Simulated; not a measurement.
## CsCl-type PdIn: properties by level of theory

| level (code) | lattice parameter a (Å) | bulk modulus (GPa) | enthalpy of formation (eV/atom) |
|---|---|---|---|
| revPBE | [?] | 99.0 | [?] |
| B3LYP (VWN-RPA form) | [?] | 104 | [?] |
| r²SCANh | 3.259 | 136 | -0.667 |

### Question
Complete the blanks.

### Answer

- revPBE, lattice parameter a (Å): 3.330
- revPBE, enthalpy of formation (eV/atom): -0.473
- B3LYP (VWN-RPA form), lattice parameter a (Å): 3.333
- B3LYP (VWN-RPA form), enthalpy of formation (eV/atom): -0.594

The program's density-functional and Hartree–Fock values are scalar-relativistic unless marked +SOC, with PAW data made under PBE.

The crystal itself was run without spin with revPBE, B3LYP (VWN-RPA form), r²SCANh; a magnetic state was not tried in these runs. The enthalpies of formation are taken against fcc Pd and body-centred tetragonal In, also run without spin. Hybrids can make fcc Pd ferromagnetic, which would make their enthalpies of formation less negative.

Static lattice: no zero-point or thermal effects.
